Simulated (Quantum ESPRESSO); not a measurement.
## A self-consistent single point of Ga₃Sn (Fm-3m, 4 atoms in the cell) with Quantum ESPRESSO

Level of theory: PBEsol, PseudoDojo standard norm-conserving (PBESOL) pseudopotentials (plane waves; Quantum ESPRESSO).

This input was run:

```fortran
&control
  calculation = 'scf'
  prefix = 'run'
  outdir = './work'
  pseudo_dir = './'
  tprnfor = .true.
  tstress = .true.
/
&system
  ibrav = 0
  nat = 4
  ntyp = 2
  ecutwfc = 80
  occupations = 'smearing'
  smearing = 'gaussian'
  degauss = 0.0073499
/
&electrons
  conv_thr = 1.0e-11
  mixing_beta = 0.4
/
ATOMIC_SPECIES
Ga    69.7230  Ga.upf
Sn   118.7100  Sn.upf
ATOMIC_POSITIONS angstrom
Ga    1.7650345000    1.7650345000    1.7650345000
Ga    5.2951035000    5.2951035000    5.2951035000
Ga    3.5300690000    3.5300690000    3.5300690000
Sn    0.0000000000    0.0000000000    0.0000000000
K_POINTS automatic
7 7 7  0 0 0
CELL_PARAMETERS bohr
   0.0000000000     6.6708636110     6.6708636110
   6.6708636110     0.0000000000     6.6708636110
   6.6708636110     6.6708636110     0.0000000000
```

Output, abridged:

```
     Message from routine setup:
     using ibrav=0 with symmetry is DISCOURAGED, use correct ibrav instead
     G-vector sticks info
     --------------------
     sticks:   dense  smooth     PW     G-vecs:    dense   smooth      PW
     Sum        1945    1945    559                57121    57121    8657

     bravais-lattice index     =            0
     lattice parameter (alat)  =       9.4340  a.u.
     unit-cell volume          =     593.7125 (a.u.)^3
     number of atoms/cell      =            4
     number of atomic types    =            2
     number of electrons       =        53.00
     number of Kohn-Sham states=           32
     kinetic-energy cutoff     =      80.0000  Ry
     charge density cutoff     =     320.0000  Ry
     scf convergence threshold =      1.0E-11
     mixing beta               =       0.4000
     number of iterations used =            8  plain     mixing
     Exchange-correlation= PBESOL
                           (   1   4  10   8   0   0   0)

     crystal axes: (cart. coord. in units of alat)
               a(1) = (   0.000000   0.707107   0.707107 )
               a(2) = (   0.707107   0.000000   0.707107 )
               a(3) = (   0.707107   0.707107   0.000000 )

     reciprocal axes: (cart. coord. in units 2 pi/alat)
               b(1) = ( -0.707107  0.707107  0.707107 )
               b(2) = (  0.707107 -0.707107  0.707107 )
               b(3) = (  0.707107  0.707107 -0.707107 )

     ./Ga.upf
     Pseudo is Norm-conserving + core correction, Zval = 13.0
     Using radial grid of 1902 points,  6 beta functions with:

     ./Sn.upf
     Pseudo is Norm-conserving + core correction, Zval = 14.0
     Using radial grid of 1630 points,  8 beta functions with:

     atomic species   valence    mass     pseudopotential
     Ga               13.00    69.72300     Ga( 1.00)
     Sn               14.00   118.71000     Sn( 1.00)

     48 Sym. Ops., with inversion, found

   Cartesian axes

     site n.     atom                  positions (alat units)
         1        Ga     tau(   1) = (   0.3535534   0.3535534   0.3535534  )
         2        Ga     tau(   2) = (   1.0606602   1.0606602   1.0606602  )
         3        Ga     tau(   3) = (   0.7071068   0.7071068   0.7071068  )
         4        Sn     tau(   4) = (   0.0000000   0.0000000   0.0000000  )

     number of k points=    20  Gaussian smearing, width (Ry)=  0.0073
                       cart. coord. in units 2pi/alat
        k(    1) = (   0.0000000   0.0000000   0.0000000), wk =   0.0058309
        k(    2) = (   0.1010153   0.1010153  -0.1010153), wk =   0.0466472
        k(    3) = (   0.2020305   0.2020305  -0.2020305), wk =   0.0466472
   [... 17 lines left out ...]

     Dense  grid:    57121 G-vectors     FFT dimensions: (  54,  54,  54)

     Initial potential from superposition of free atoms

     starting charge      52.9913, renormalised to      53.0000

     Self-consistent Calculation

     iteration #  1     ecut=    80.00 Ry     beta= 0.40
     Davidson diagonalization with overlap
     ethr =  1.00E-02,  avg # of iterations =  2.6

     Threshold (ethr) on eigenvalues was too large:
     Diagonalizing with lowered threshold

     Davidson diagonalization with overlap
     ethr =  3.40E-05,  avg # of iterations =  6.2

     total energy              =    -615.39469431 Ry
     estimated scf accuracy    <       0.01931893 Ry

     iteration #  2     ecut=    80.00 Ry     beta= 0.40
     Davidson diagonalization with overlap
     ethr =  3.65E-05,  avg # of iterations =  1.3

     total energy              =    -615.39475010 Ry
     estimated scf accuracy    <       0.00333874 Ry

     iteration #  3     ecut=    80.00 Ry     beta= 0.40
     Davidson diagonalization with overlap
     ethr =  6.30E-06,  avg # of iterations =  2.3

     total energy              =    -615.39531343 Ry
     estimated scf accuracy    <       0.00030711 Ry

   [... 6 blocks of this kind left out ...]

     iteration # 10     ecut=    80.00 Ry     beta= 0.40
     Davidson diagonalization with overlap
     ethr =  2.09E-12,  avg # of iterations =  2.0

     total energy              =    -615.39534552 Ry
     estimated scf accuracy    <          8.1E-11 Ry

     iteration # 11     ecut=    80.00 Ry     beta= 0.40
     Davidson diagonalization with overlap
     ethr =  1.53E-13,  avg # of iterations =  2.2

     End of self-consistent calculation

          k = 0.0000 0.0000 0.0000 (  7239 PWs)   bands (ev):

   -11.2305 -11.2305 -11.2305 -11.2137 -11.2137  -4.7366  -4.7366  -4.7060
    -4.7060  -4.7060  -4.6973  -4.6973  -4.6973  -4.6005  -4.6005  -4.5851
    -4.5851  -4.5709  -4.5709  -4.5709  -0.6228   6.6282   7.1081   9.4544
     9.4544   9.4544   9.9481   9.9481   9.9481  10.0922  11.1918  11.1918

          k = 0.1010 0.1010-0.1010 (  7177 PWs)   bands (ev):

   -11.2305 -11.2301 -11.2301 -11.2136 -11.2136  -4.7314  -4.7314  -4.7243
    -4.7164  -4.7164  -4.6852  -4.6852  -4.6706  -4.6070  -4.6070  -4.5871
    -4.5871  -4.5812  -4.5681  -4.5681  -0.4358   5.8868   6.7021   8.9328
     8.9328   8.9629   9.1420  10.5397  10.5397  11.0053  11.0053  12.1228

   [... 18 blocks of this kind left out ...]

     the Fermi energy is    10.2204 ev

!    total energy              =    -615.39534552 Ry
     estimated scf accuracy    <          1.4E-12 Ry
     smearing contrib. (-TS)   =      -0.00166535 Ry
     internal energy E=F+TS    =    -615.39368017 Ry

     The total energy is F=E-TS. E is the sum of the following terms:
     one-electron contribution =    -220.99672128 Ry
     hartree contribution      =     156.65671427 Ry
     xc contribution           =    -167.73983829 Ry
     ewald contribution        =    -383.31383486 Ry

     convergence has been achieved in  11 iterations

     Forces acting on atoms (cartesian axes, Ry/au):

     atom    1 type  1   force =    -0.00000000    0.00000000    0.00000000
   [... zero for the other atoms too ...]

     Total force =     0.000000     Total SCF correction =     0.000000

          total   stress  (Ry/bohr**3)                   (kbar)     P=      -36.82
  -0.00025030   0.00000000   0.00000000          -36.82        0.00        0.00
   0.00000000  -0.00025030  -0.00000000            0.00      -36.82       -0.00
   0.00000000   0.00000000  -0.00025030            0.00        0.00      -36.82

   JOB DONE.
```

The run converged in 11 iterations.

The starting cell comes from a database of computed structures (which also holds hypothetical and non-ambient phases and stackings), without a prior relaxation at this level. Its lattice was rescaled by a random factor within 2.5 % of one. With a pressure of about -4 GPa the cell is away from its equilibrium volume at this level.

Cost on one core of a shared machine: roughly 3 min.
